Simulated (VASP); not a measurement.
## Pd: stress against strain

Pd (fcc, Fm-3m, 15.269 Å³/atom and stress up to 0.20 GPa in the relaxed cell, cube axes along x, y and z) under an equal strain ε along x and y, with z held. PBE in VASP (plane waves, PAW), 480 eV, 20×20×20 Γ-centred mesh, Methfessel-Paxton smearing 0.10 eV. Stress is positive for a compressed cell.

Here s stands for strain and y for stress xx.

| strain (%) | stress xx (GPa) |
|---|---|
| -1.50 | 6.09 |
| -1.00 | 4.00 |
| -0.50 | 2.04 |
| 0.00 | 0.20 |
| 0.50 | -1.51 |
| 1.00 | -3.11 |
| 1.50 | -4.60 |
| 3.00 | ? |

The 7 complete rows are fitted with a straight line, y against s. Means: s 0, y 0.444. About the means, the sum of products is -24.920 and the sum of squares of s is 7.0000; the slope is their ratio. Least squares gives y = 0.444 - 3.5600·s. Residuals (row less fit): 0.306, -0.004, -0.184, -0.244, -0.174, 0.006, 0.296; standard error 0.247 (degrees of freedom: 5). The slope gives the elastic constants C11 + C12 = about 360 GPa.

Task: Estimate the missing y (s = 3.00); what did the run itself give?

Result: y = 0.444 - 3.5600 × 3.0 = -10.236 GPa. The calculation gives -8.53 GPa, 1.706 GPa above the prediction (11.7 % of the range of y in the table with this row filled in). The row lies outside the fitted rows, so this is an extrapolation. From the scatter of the fitted rows alone, a prediction at this place has a standard error of 0.385 GPa, so the miss is 4.4 times that.

A polynomial of degree 2 through the 12 other runs of the series gives -8.36 there, so most of the miss is curvature that the fit leaves out. In a metal these values are sensitive to mesh and smearing; energies are taken to zero smearing, stresses follow the free energy. The runs aren't spin-polarised. Rows are the converged runs of the series near zero and its far end; series whose fitted rows scatter by over a few per cent of the range, as at a crossing or softening among them, aren't shown in this form, nor equations of state whose B0' disagrees with the runs' pressures. Most that stay on the fit to the last digits aren't either.
